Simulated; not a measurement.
```
CELL_PARAMETERS angstrom
      3.66995     0.00000     0.00000
      0.00000     5.79656     0.00000
      0.00000     0.00000    21.62351
ATOMIC_POSITIONS crystal
  Zn 0.00000 0.00500 0.00340
  O  0.00000 0.36491 0.00934
  Zn 0.50000 0.50132 0.04100
  O  0.50000 0.86412 0.03526
  Zn 0.50000 0.99535 0.12168
  O  0.50000 0.36269 0.12640
  Zn 0.00000 0.49521 0.15787
  O  0.00000 0.86234 0.15365
  Zn 0.00000 0.99467 0.23993
  O  0.00000 0.36189 0.24400
  Zn 0.50000 0.49468 0.27555
  O  0.50000 0.86184 0.27160
  Zn 0.50000 0.99468 0.35782
  O  0.50000 0.36184 0.36178
  Zn 0.00000 0.49467 0.39345
  O  0.00000 0.86189 0.38938
  Zn 0.00000 0.99521 0.47551
  O  0.00000 0.36234 0.47972
  Zn 0.50000 0.49535 0.51170
  O  0.50000 0.86269 0.50698
  Zn 0.50000 0.00132 0.59238
  O  0.50000 0.36412 0.59812
  Zn 0.00000 0.50500 0.62998
  O  0.00000 0.86491 0.62404
  Cd 0.00000 0.01706 0.71993
  O  0.00000 0.40400 0.71774
  Cd 0.50000 0.51823 0.76638
  O  0.50000 0.90469 0.76891
  Cd 0.50000 0.01823 0.86700
  O  0.50000 0.40469 0.86447
  Cd 0.00000 0.51706 0.91345
  O  0.00000 0.90400 0.91564
```

Computed with PBE (plane waves to 420 eV, PAW). Spin–orbit coupling is left out; PBE gaps are too small against experiment. Its k-point mesh 9×5×2, Fermi–Dirac width 0.01 eV.

Q: This cell holds two materials in layers. Name them, and give its gap.

A: A (10-10) superlattice of 6 layers of ZnO and 2 of CdO (both in the wurtzite type), in-plane lattice that of CdO; the cell holds Zn12O16Cd4 (CdO held in this type, which need not be the stable form).
The strain of bulk ZnO held on this lattice, in plane and along the normal is +11.91 and +9.50 %, then -10.28 %. The PBE gap of the superlattice over the mesh and listed points off it is 0.08 eV.
